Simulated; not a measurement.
A series of runs on a sheet of CoO (4 atoms in the cell)

```
CoO
1.0
    2.86719     0.00000     0.00000
    0.00000     3.38706     0.00000
    0.00000     0.00000    16.10266
Co O
2 2
Direct
  0.75000   0.87230   0.56529
  0.25000   0.37230   0.43471
  0.25000   0.50230   0.55079
  0.75000   0.00230   0.44921
```
Moments meant for the start (each program seeds them in its own way; μB, in the order of the atoms Co Co O O): 3.0 3.0 0.0 0.0.

Base run A: LDA (PW92), default PAW files made with PBE run with an electronic-structure code, self-consistent single point.

Its settings: kpoints.mp_grid.grid = 9 8 1; hamiltonian.xc = lda; hamiltonian.pseudopotentials = {kind: paw} (the program's default PAW files); magnetization.spin_polarized = true; scf.occupations.method = methfessel_paxton; scf.occupations.width = 0.136 eV.

The starting cell was generated: these elements placed on a structure prototype, without a prior relaxation; it need not be a known phase or ordering of this composition. Its lattice was rescaled in the plane by a random factor within 2.5 % of one. The magnetic order is the one reached from the typed start; others were not searched systematically. The program warned that, by what it read of turns of the moments, another magnetic order lies lower. In the base run, forces exceed 1 eV/Å.

ΔF is the free energy per atom less that of run A. A dash stands where there is no value to compare (another energy zero or no entropy term, no result, no spin, no clean gap, or a mesh too coarse for one). 

These are the values that this program gave, and no reference: magnetic slabs can end in a higher state.

Run A gave: largest force (eV/Å) 1.330; size of the net moment (μB/atom) 1.44.

Runs:
- B: magnetization.spin_polarized: true → default
- C: parallel starting moments (0.15 0.15 0 0 μB)
- D: parallel starting moments (0.75 0.75 0 0 μB)
- E: parallel starting moments (4.5 4.5 0 0 μB)
- F: opposed starting moments (3 -3 0 0 μB)
- G: non-collinear run, moments along x (3 3 0 0 μB); magnetization.spin_polarized: true → default; magnetization.noncollinear: default → true; spin_axis: default → 1 0 0

### Question
What does run G change against A?

### Answer
The free energy goes down by 47.8 meV/atom, the largest force goes from 1.330 to 1.481 eV/Å and the size of the net moment goes from 1.44 to 0.00 μB/atom. The moments started parallel but did not stay so: the run ended with the energy, largest force and zero net moment of run F, which starts from opposed moments. The drop comes from this change of magnetic order, not from the non-collinear treatment itself.

### Question
What does run B change against A?

### Answer
The free energy goes up by 52.3 meV/atom, the largest force goes from 1.330 to 2.371 eV/Å and the net moment of 1.44 μB/atom is absent without spin.

```json
[
 {"run": "A", "ΔF (meV/atom)": "0.00", "largest force (eV/Å)": "1.330", "size of the net moment (μB/atom)": "1.44"},
 {"run": "B", "ΔF (meV/atom)": "52.3", "largest force (eV/Å)": "2.371", "size of the net moment (μB/atom)": "–"},
 {"run": "C", "ΔF (meV/atom)": "0.00", "largest force (eV/Å)": "1.330", "size of the net moment (μB/atom)": "1.44"},
 {"run": "D", "ΔF (meV/atom)": "0.00", "largest force (eV/Å)": "1.330", "size of the net moment (μB/atom)": "1.44"},
 {"run": "E", "ΔF (meV/atom)": "0.00", "largest force (eV/Å)": "1.330", "size of the net moment (μB/atom)": "1.44"},
 {"run": "F", "ΔF (meV/atom)": "-47.8", "largest force (eV/Å)": "1.481", "size of the net moment (μB/atom)": "0.00"},
 {"run": "G", "ΔF (meV/atom)": "-47.8", "largest force (eV/Å)": "1.481", "size of the net moment (μB/atom)": "0.00"}
]
```

Keys are those of the program.
